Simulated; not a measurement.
A computed series for WC: response to strain

Consider WC (space group P-6m2, No. 187; a = 2.9226 Å, c = 2.8464 Å; relaxed with 0.1 eV smearing). Axes: x lies along a and z along c of the hexagonal cell.

Strains are applied to the cell and any free atomic positions relax; under biaxial strain the out-of-plane vector relaxes too; under stress the whole cell relaxes.

The values are results of PBE (plane waves to 420 eV, PAW, no spin-orbit coupling), earlier PAW set, not measurements.

Notes on the quantities. pressure: mean of the normal stresses, compression positive; energy relative to the base: free energy F.

| variant | pressure | volume per atom | energy relative to the base |
|---|---|---|---|
| base | 0.0 GPa | 10.53 Å³ | 0 meV/atom |
| biaxial strain +2.15 %, plane normal [001], relaxed out of plane | -11.3 GPa | 10.90 Å³ | – |
| biaxial strain +4.29 %, plane normal [001], relaxed out of plane | -20.4 GPa | 11.29 Å³ | – |
| isotropic strain −0.59 % | 7.1 GPa | 10.34 Å³ | +4.1 meV/atom |
| isotropic strain +2.58 % | -25.1 GPa | 11.36 Å³ | +70 meV/atom |
| isotropic strain +5.47 % | -43.7 GPa | 12.35 Å³ | +0.287 eV/atom |
| uniaxial strain ε_xx = +2.72 % | -9.1 GPa | 10.81 Å³ | +16 meV/atom |
| uniaxial strain ε_xx = +5.48 % | -16.9 GPa | 11.10 Å³ | +61 meV/atom |
| uniaxial stress, 2 GPa tension along x | – | 10.55 Å³ | +0.2 meV/atom |
| uniaxial stress, 0.5 GPa compression along z | – | 10.52 Å³ | 0.0 meV/atom |

Beyond what the load breaks, stability against distortions was not tested. All final runs are without spin polarisation.

The program is an electronic-structure code.
